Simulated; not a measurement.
Given:

End structure of a Au slab with (111) faces (9 atoms a cell, 9 planes), at the in-plane lattice given:

```xyz
9
Lattice="2.9138 0.0000 0.0000 1.4569 2.5235 0.0000 0.0000 0.0000 36.0000" Properties=species:S:1:pos:R:3 pbc="T T T"
Au     1.4569     0.8412     7.7119
Au     2.9138     1.6823    10.1680
Au     0.0000     0.0000    12.5853
Au     1.4569     0.8412    15.0000
Au     2.9138     1.6823    17.4224
Au     0.0000     0.0000    19.8447
Au     1.4569     0.8412    22.2594
Au     2.9138     1.6823    24.6767
Au     0.0000     0.0000    27.1328
```

Slab: 9 atoms; k 12x12x1, smearing 0.1 eV, dipole-corrected; all atoms relaxed; start symmetry kept, larger cells not searched; no spin, no spin-orbit, no U.

Predict the work function of the top face from PBE run with an electronic-structure code.

5.17 eV
